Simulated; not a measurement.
The reference is ZnSe in the zinc blende structure (space group F-43m, No. 216; a = 5.666 Å). Axes: x, y, z lie along the cube axes.

Structures relaxed with r2SCAN (PAW; 500 eV plane waves; spin-orbit coupling left out).

Base:

Simulated powder pattern, Cu Kα1, λ = 1.54056 Å (kinematic, ideal powder, no thermal factors, no anomalous dispersion; the 14 strongest lines at most, above 2 %, up to 2θ = 90°):

```json
[
 {"2θ (°)": "27.24", "I/Imax (%)": "100", "hkl": "(111)"},
 {"2θ (°)": "45.23", "I/Imax (%)": "73", "hkl": "(220)"},
 {"2θ (°)": "53.61", "I/Imax (%)": "44", "hkl": "(311)"},
 {"2θ (°)": "65.89", "I/Imax (%)": "12", "hkl": "(400)"},
 {"2θ (°)": "72.69", "I/Imax (%)": "17", "hkl": "(331)"},
 {"2θ (°)": "83.53", "I/Imax (%)": "23", "hkl": "(422)"},
 {"2θ (°)": "89.90", "I/Imax (%)": "13", "hkl": "(511)"}
]
```

Modification: tensor shear ε_xy = +0.29 % (engineering shear γ = 0.0058), atoms relaxed at fixed cell.

After the change:

Simulated powder pattern, Cu Kα1, λ = 1.54056 Å (kinematic, ideal powder, no thermal factors, no anomalous dispersion; the 14 strongest lines at most, above 2 %, up to 2θ = 90°):

```
2θ (°)  I/Imax (%)       hkl
------  ----------  --------
27.19          100     (111)
27.29          100  (1 -1 1)
45.09           25     (220)
45.23           98     (202)
45.37           24  (2 -2 0)
53.51           30     (311)
53.58           15   (1 1 3)
53.64           14  (1 -1 3)
53.70           29  (3 -1 1)
65.89           23     (400)
72.61           11   (3 1 3)
72.77           12  (3 -1 3)
83.33           16     (422)
83.73           15  (4 -2 2)
```

The indices refer to the base's conventional cell; one index is shown for lines that coincide. The space group is now Imm2 (No. 44).

Only the changed cell carries an imposed strain; the base is relaxed. Stability against distortions was not tested.
